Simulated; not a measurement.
zinc blende InAs, (001) cell, strained to InP (held in plane at the lattice of InP): strain -3.66 and -3.66 % in plane, +3.74 % along the normal after relaxing.

```
CELL_PARAMETERS angstrom
      4.21475     0.00000     0.00000
      0.00000     4.21475     0.00000
      0.00000     0.00000     6.41812
ATOMIC_POSITIONS crystal
  In 0.00000 0.00000 0.00000
  As 0.50000 0.00000 0.25000
  In 0.50000 0.50000 0.50000
  As 0.00000 0.50000 0.75000
```

Methods: PBE (plane waves to 420 eV, PAW); r2SCAN (plane waves to 500 eV, PAW); PBE with spin-orbit coupling (plane waves to 420 eV, PAW); HSE06 (plane waves to 420 eV, PAW); HSE06 with spin-orbit coupling (plane waves to 420 eV, PAW). Geometries and values that name no level are of the first. Values not marked SOC have no spin–orbit coupling; PBE gaps are too small against experiment. Its k-point mesh 7×7×5, Fermi–Dirac width 0.01 eV. HSE06 ran on meshes of its own (5×5×3, 4×4×3); its edges and gaps are taken over the mesh and over extra points off it, mostly where PBE has its edges.

All levels ran on one geometry.

```tsv
level	mesh	gap (eV)	valence edge over the mean potential (eV)	conduction edge (eV)
PBE	7×7×5	under 0.05	–	–
r2SCAN	7×7×5	under 0.05	–	–
HSE06	5×5×3	[?]	[?]	[?]
PBE+SOC	7×7×5	under 0.05	–	–
HSE06+SOC	4×4×3	[?]	–	–
```

**Question.** Complete the blanks.

**Answer.** 
- HSE06, gap (eV): 0.18
- HSE06, valence edge over the mean potential (eV): 1.75
- HSE06, conduction edge (eV): 1.93
- HSE06+SOC, gap (eV): 0.08
